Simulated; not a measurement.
```xyz
40
Lattice="4.0776 0.0000 0.0000 0.0000 5.7506 0.0000 0.0000 0.0000 42.0711" Properties=species:S:1:pos:R:3 pbc="T T T"
Ga     0.0000    -0.1128    -0.0076
As     2.0388     1.2760     0.0852
Ga     2.0388     2.7254     2.0804
As     0.0000     4.1528     2.0126
Ga     0.0000    -0.1537     4.0516
As     2.0388     1.2805     4.0959
Ga     2.0388     2.7221     6.1153
As     0.0000     4.1580     6.0936
Ga     0.0000    -0.1551     8.1295
As     2.0388     1.2810     8.1399
Ga     2.0388     2.7208    10.1657
As     0.0000     4.1570    10.1657
Ga     0.0000    -0.1551    12.2019
As     2.0388     1.2810    12.1915
Ga     2.0388     2.7221    14.2161
As     0.0000     4.1580    14.2378
Ga     0.0000    -0.1537    16.2798
As     2.0388     1.2805    16.2355
Ga     2.0388     2.7254    18.2510
As     0.0000     4.1528    18.3188
Ga     0.0000    -0.1128    20.3390
As     2.0388     1.2760    20.2462
Hg     2.0388     2.8539    22.2694
S      0.0000     4.5215    22.3897
Hg     0.0000     0.1919    24.5996
S      2.0388     1.7329    24.6109
Hg     2.0388     3.0144    26.8348
S      0.0000     4.5776    26.7779
Hg     0.0000     0.1257    28.9820
S      2.0388     1.6934    29.0124
Hg     2.0388     3.0267    31.2012
S      0.0000     4.5841    31.2012
Hg     0.0000     0.1257    33.4204
S      2.0388     1.6934    33.3900
Hg     2.0388     3.0144    35.5677
S      0.0000     4.5776    35.6246
Hg     0.0000     0.1919    37.8028
S      2.0388     1.7329    37.7915
Hg     2.0388     2.8539    40.1331
S      0.0000     4.5215    40.0128
```

The numbers are results of PBE (plane waves to 420 eV, PAW), not measurements. Spin–orbit coupling is left out; with elements this heavy it can move edges by tenths of an eV. Its k-point mesh 8×6×1, Fermi–Dirac width 0.01 eV.

Problem. This cell holds two materials in layers. Name them, and give its gap.

Solution. A (110) superlattice of 11 layers of GaAs and 9 of HgS (both in the zinc blende type), in-plane lattice that of Ge; the cell holds Ga11As11Hg9S9 (HgS held in this type, which need not be the stable form); the substrate's cell, relaxed on its own mesh, departs from cubic by 0.3 %.
- strain of bulk GaAs held on this lattice, in plane and along the normal = +0.37 and +0.09 %, then -0.12 %
- strain of bulk HgS held on this lattice, in plane and along the normal = -3.76 and -4.02 %, then +3.86 %
- PBE gap of the superlattice over the mesh and listed points off it = under 0.05 eV, a closing that PBE's small gaps can cause
